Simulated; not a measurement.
System: rock-salt ZnO (high-pressure phase). Method: r²SCAN0 (PAW).

Numerical settings: plane-wave cutoff 520 eV, 10×10×10 k mesh, Fermi–Dirac smearing 0.01 eV, scalar-relativistic PAW data made under PBE.

Response to compression and expansion:

| V (Å³/atom) | P (GPa) | direct gap at Γ (eV) | smallest gap on the k mesh (eV) |
|---|---|---|---|
| 9.027 | 12.44 | 5.910 | 4.390 |
| 9.265 | 6.06 | 5.627 | 4.218 |
| 9.502 | 0.49 | 5.360 | 4.053 |
| 9.741 | -4.40 | 5.107 | 3.896 |
| 9.978 | -8.64 | 4.870 | 3.747 |

The fundamental gap (4.04 eV at the equilibrium volume, on the SCF mesh) lies elsewhere than Γ–Γ.

Note: the relaxation could not lower the start's symmetry, so the cell can be a saddle point above a distorted one.

The program is an electronic-structure code.
